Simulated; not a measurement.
## TaSi2 under a change: strain tensor (xx, yy, zz, yz, xz, xy) = (+0.41, +0.01, −1.55, −0.14, +0.46, −1.05) %

Take TaSi2 (space group P6_222, No. 180; a = 4.803 Å, c = 6.603 Å) as the base. Axes: x lies along a and z along c of the hexagonal cell.

Modification: the symmetric strain tensor [0.0041 -0.0104 0.0046; -0.0104 0.0001 -0.0014; 0.0046 -0.0014 -0.0155], atoms relaxed at fixed cell.

Computed with Kohn–Sham DFT with the PBE functional, run with PAW and 420 eV plane waves, no spin-orbit coupling. k-mesh 11×11×7 (Γ-centred); smearing 0.05 eV (Fermi–Dirac).

| quantity | base | changed | shift |
|---|---|---|---|
| volume per atom | 14.66 Å³ | 14.49 Å³ | -0.17 Å³ |
| space group | P6_222 (No. 180) | P1 (No. 1) | – |
| shortest interatomic distance | 2.568 Å | 2.532 Å | -0.036 Å |
| energy relative to the base (free energy F) | 0 meV/atom | +8.3 meV/atom | +8.3 meV/atom |
| pressure (mean of the normal stresses, compression positive) | 0.0 GPa | 2.8 GPa | +2.8 GPa |
| band gap | zero | zero | – |
| largest internal atomic displacement | – | 0.012 Å | – |
| stress (xx, yy, zz, yz, xz, xy; compression positive) (rough) | – | (0.1, 1.1, 7.1, 0.4, -1.3, 2.9) GPa | – |

Without a gap, meshes like the base's 11×11×7 leave anisotropic stresses uncertain by several tenths of a GPa, and small strain energies with them. No phonon test of stability was made. All final runs are without spin polarisation. An odd electron count without spin: TaSi2.
